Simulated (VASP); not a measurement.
**MgSe: transverse stress against strain**

MgSe (rock salt, Fm-3m, 20.838 Å³/atom and stress up to 0.03 GPa in the relaxed cell, cube axes along x, y and z) under an equal strain ε along x and y, with z held. PBE in VASP (plane waves, PAW), 480 eV, 10×10×10 Γ-centred mesh, Gaussian smearing 0.05 eV; ions are relaxed, or left where forces stay under 0.02 eV/Å, within the symmetry of each cell. Stress is positive for a compressed cell.

Here s stands for strain and y for stress zz.

```csv
strain (%),stress zz (GPa)
-3.00,?
-1.50,1.08
-1.00,0.72
-0.50,0.37
0.00,0.03
0.50,-0.31
1.00,-0.65
1.50,-0.97
```

The 7 complete rows are fitted with a straight line, y against s. Means: s 0, y 0.039. About the means, the sum of products is -4.7850 and the sum of squares of s is 7.0000; the slope is their ratio. Least squares gives y = 0.039 - 0.6836·s. Residuals (row less fit): 0.016, -0.003, -0.011, -0.009, -0.007, -0.005, 0.016; standard error 0.013 (degrees of freedom: 5). The slope gives the elastic constant 2C12 = 68.4 ± 0.5 GPa (± standard error of the fit, which holds the terms cut off).

**Question.** Predict the withheld y at s = -3.00 from the fit, and compare with the calculation.

**Answer.** y = 0.039 - 0.6836 × (-3.0) = 2.090 GPa. The calculation gives 2.20 GPa, 0.110 GPa above the prediction (3.5 % of the range of y in the table). The row lies outside the fitted rows, so this is an extrapolation. From the scatter of the fitted rows alone, a prediction at this place has a standard error of 0.020 GPa, so the miss is 5.5 times that.

A polynomial of degree 2 through the 12 other runs of the series gives 2.20 there, so most of the miss is curvature that the fit leaves out. Rows are the converged runs of the series near zero and its far end, less any whose ions stayed unrelaxed beside relaxed ones; series whose fitted rows scatter by over a few per cent of the range, as at a crossing or softening among them, aren't shown in this form. Most that stay on the fit to the last digits aren't either.
